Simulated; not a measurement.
Abridged output:

```
Pseudopotential: I, paw, valence charge 17
Pseudopotential: Cs, paw, valence charge 9
Pseudopotential: Ge, paw, valence charge 14
Crystal: 5 atoms, lattice volume = 203.605 Å³
Basis set: ecut = 420 eV, 3941 PW (Γ), exchange–correlation on 80×80×80 points (8 copies of the dense FFT grid, shifted against one another)
Bands: 42, of which v1, the nominal top of the filled ones, is band 37 counted from 1 (36 counted from 0)
Symmetry: 6 space group operations
k-points: 32 of 216 (time reversal used)
Functional: x = pbesol(κ = 0.804, μ = 0.12345679012345678), c = pbesol(β = 0.046)
SCF iter   1: F=—  HF=-32140.347764 eV  |F-HF|=—  |Δ(HF+E_count)|=         —  Δρ=1.66e-3  dr2=5.88e-3  ethr=1.77e-3  ⟨swp⟩=8.9  Hψ=5787  notcnv=0
SCF iter   2: F=—  HF=-32140.344307 eV  |F-HF|=—  |Δ(HF+E_count)|=   3.46e-3  Δρ=1.12e-3  dr2=2.62e-3  ethr=7.94e-6  ⟨swp⟩=2.2  Hψ=2857  notcnv=0  defer=13
SCF 1 converged in 9 iterations: F = -32140.344426 eV  dr2 = 4.69e-10
SCF converged after 9 iterations
Free energy (F): -32140.344426 eV
Internal energy: -32140.344400 eV  (E = F + TS)
E sigma→0 (E₀):  -32140.344413 eV
Entropy (-TS):   -0.000026 eV (-0.005 meV/atom)
Fermi energy:    6.015791 eV
--- Forces (eV/Å), atoms counted from 1 ---
  atom   1  I     -0.00005143     0.00002969     0.00079508
  atom   2  I      0.00000000    -0.00005939     0.00079508
  atom   3  I      0.00005143     0.00002969     0.00079508
  atom   4  Cs     0.00000000    -0.00000000     0.00084541
  atom   5  Ge     0.00000000     0.00000000    -0.00322995
--- Stress (GPa, compression-positive) ---
        0.001037      -0.000000       0.000000
        0.000000       0.001037      -0.000000
        0.000000      -0.000000       0.007378
  P = ⅓ Tr σ = 0.0032 GPa (0.032 kbar)
```

Question: What was computed, and what are the main results?

Answer: CsGeI3, 5 atoms in the cell, with PBEsol (PAW; 420 eV plane waves; no spin-orbit coupling). The last SCF converged to F = -32140.344426 eV, or -6428.0689 eV per atom, at a pressure of 0.00 GPa. The total energy compares only with runs of the same code, potentials and settings.

Spin-orbit coupling, missing from the scalar runs, can matter with I. No phonon test of stability was made. The cell is CsGeI3 (space group R3m, No. 160).
